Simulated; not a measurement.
Band-edge transport in semiconductors and insulators: SrF2 (Fm-3m) under several functionals (unnamed code without spin-orbit coupling). The PBE cell:

```
CELL_PARAMETERS angstrom
      0.00000     2.92865     2.92865
      2.92865     0.00000     2.92865
      2.92865     2.92865     0.00000
ATOMIC_POSITIONS crystal
  Sr 0.00000 0.00000 0.00000
  F  0.75000 0.75000 0.75000
  F  0.25000 0.25000 0.25000
```

```json
[
 {"Functional": "PBE", "cell relaxed with": "PBE", "volume (Å³/atom)": "16.75", "band gap": "6.78 eV", "electron conductivity mass": "0.52 mₑ", "hole conductivity mass": "2.9 mₑ", "Seebeck coefficient, n-type 1e19 cm⁻³": "-218 μV/K"},
 {"Functional": "PBEsol", "cell relaxed with": "PBEsol", "volume (Å³/atom)": "15.91", "band gap": "6.90 eV", "electron conductivity mass": "0.52 mₑ", "hole conductivity mass": "2.8 mₑ", "Seebeck coefficient, n-type 1e19 cm⁻³": "-216 μV/K"},
 {"Functional": "r2SCAN", "cell relaxed with": "PBEsol", "volume (Å³/atom)": "15.91", "band gap": "7.69 eV", "electron conductivity mass": "0.53 mₑ", "hole conductivity mass": "3.0 mₑ", "Seebeck coefficient, n-type 1e19 cm⁻³": "-220 μV/K"}
]
```

For the band gap, PBE gives 6.78 eV and r2SCAN 7.69 eV: PBE lies 12 % below.

The PBE and r2SCAN rows stand on cells whose volumes differ by 5.3 %, so the difference holds the effect of the cell as well as that of the functional.

Masses are for dilute carriers at 300 K, harmonic means over directions unless an axis is named. Seebeck coefficients are for the stated density at 300 K, with one relaxation time for all states and whether or not that doping can be reached. Spin-orbit coupling is left out.
